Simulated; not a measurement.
# BeTe, response to strain

Take BeTe in the zinc blende structure (space group F-43m, No. 216) as the base.

```yaml
crystal:
  lattice:
    - [0.00000, 2.83188, 2.83188]
    - [2.83188, 0.00000, 2.83188]
    - [2.83188, 2.83188, 0.00000]
  atoms:
    - { symbol: Te, position: [0.75000, 0.75000, 0.75000] }
    - { symbol: Be, position: [0.00000, 0.00000, 0.00000] }
```

Cartesian axes are those of the cell as printed.

Strains are applied to the cell and any free atomic positions relax; under biaxial strain the out-of-plane vector relaxes too; under stress the whole cell relaxes.

All numbers come from Kohn–Sham DFT with the PBE functional, run with PAW and 420 eV plane waves, no spin-orbit coupling, earlier PAW set.

| variant | shortest interatomic distance | gap character | band gap |
|---|---|---|---|
| base | 2.452 Å | indirect, Γ → X | 2.03 eV |
| biaxial strain −2.42 %, plane normal [001], relaxed out of plane | 2.428 Å | indirect, Γ → X | 1.78 eV |
| biaxial strain +0.94 %, plane normal [001], relaxed out of plane | 2.462 Å | indirect, Γ → M | 1.93 eV |
| isotropic strain −1.73 % | 2.410 Å | indirect, Γ → X | 1.90 eV |
| isotropic strain +1.44 % | 2.488 Å | indirect, Γ → X | ___ |
| uniaxial strain ε_xx = +5.09 % | 2.495 Å | indirect, Γ → X | 1.95 eV |
| uniaxial strain ε_yy = −2.26 % | 2.434 Å | indirect, Γ → M | 1.79 eV |
| tensor shear ε_xz = +1.33 % | 2.441 Å | indirect, Γ → X | 1.88 eV |
| uniaxial stress, 0.5 GPa tension along z | 2.455 Å | indirect, Γ → X | 2.00 eV |
| tensor shear ε_yz = −3.37 % | 2.424 Å | indirect, Γ → X | 1.54 eV |

Task: What belongs in the blanks?

Result: 
- isotropic strain +1.44 %, band gap: 2.12 eV

Spin-orbit coupling, missing from the scalar runs, can matter with Te. Stability under load was not tested beyond the relaxation. Labels are those of the standard path for the cell's own space group.
